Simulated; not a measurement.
A stack in vacuum: GaSe (1×1) on PtSe2 (1×1), started at antiparallel, no shift (PtSe2 octahedral (1T); facing Se atop Se, which symmetry holds and which is mostly a maximum against sliding; layers strained to one cell).

Methods: PBE+D3(BJ) (plane waves to 420 eV, PAW); PBE (plane waves to 420 eV, PAW); r2SCAN (plane waves to 500 eV, PAW); PBE+D3(BJ) with spin-orbit coupling (plane waves to 420 eV, PAW); HSE06 (plane waves to 420 eV, PAW). Geometries and values that name no level are of the first. Values not marked SOC have no spin–orbit coupling; PBE gaps are too small against experiment. Its k-point mesh 9×9×1, Fermi–Dirac width 0.01 eV. HSE06 ran on meshes of its own (9×9×1); its edges and gaps are taken over the mesh and over extra points off it, mostly where PBE has its edges. A dipole correction is on.

Problem. Predict its spacing, binding, gap and band alignment.

Solution. 
| Quantity | Value |
|---|---|
| gap between facing atomic planes | 3.67 Å |
| step of the vacuum level across the stack (top less bottom) | -0.09 eV |
| in-plane strain of GaSe against the same sheet relaxed alone | -1.7 % |
| interaction energy of the frozen layers | -15.6 meV/Å² |
| interaction energy without the D3 term at this geometry | +2.9 meV/Å² |
| interaction energy at r2SCAN, without a dispersion term, at this geometry | +0.8 meV/Å² |
| r2SCAN gap over the mesh and listed points off it | 1.48 eV |
| spacing and interaction energy when relaxed at plain PBE (a flat surface, so the spacing is loose) | 4.7 Å and -0.5 meV/Å² |
| PBE gap over the mesh and listed points off it | 1.29 eV, indirect (lowest direct gap 1.40 eV) |
| valence and conduction edges under the vacuum level of the lower face | 5.57 and 4.28 eV |
| HSE06 gap at the same geometry | 1.89 eV |
| PBE+SOC gap at the same geometry | 1.20 eV |
| valence and conduction offsets, upper less lower, from the shift of the potential inside the sheets | -0.36 and +0.72 eV |
| pair of offsets from the separate layers' vacuum levels | -0.27 and +0.82 eV |
| alignment | type I (straddling) |
